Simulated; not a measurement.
AlAs under load (space group F-43m), r2SCAN with spin-orbit coupling, rigid bands. Condition of this run: hydrostatic pressure -2 GPa (the target of the relaxation). Band gap 1.76 eV, N_c = 1.74e19 cm⁻³ and N_v = 2.51e19 cm⁻³ at 300 K, conductivity masses of 0.337 mₑ (electrons) and 0.600 mₑ (holes). Take k_BT = 0.02585 eV.

### Question
What built-in voltage has an abrupt junction with N_A = 1e17 and N_D = 1e17 cm⁻³, all dopants ionised?

### Answer
V_bi = E_g/e − (k_BT/e) ln(N_c N_v/(N_A N_D)) = 1.76 − 0.02585 × 10.68 = 1.48 V, for the computed gap.

### Question
A film of it is 8 nm thick. Estimate the confinement energies in an infinite well.

### Answer
ħ²π²/(2m t²) = 0.376 eV·nm²/(m/mₑ × t²) gives 17.4 meV for electrons and 9.79 meV for holes, so the gap would widen to about 1.79 eV. Finite barriers and nonparabolic bands lower this, and with several valleys or bands the heaviest mass along the normal sets the lowest level, not this average.

### Question
Find the intrinsic carrier density and the intrinsic Fermi level.

### Answer
n_i = √(N_c N_v) exp(−E_g/2k_BT) = 2.09e19 × exp(−34.04) = 3.4e4 cm⁻³. The level lies (k_BT/2) ln(N_v/N_c) = 5 meV from mid-gap (positive towards the conduction band). Each 0.1 eV added to the gap lowers n_i by a factor of 6.9.

Rigid bands with the computed gap; masses take one relaxation time for all states.
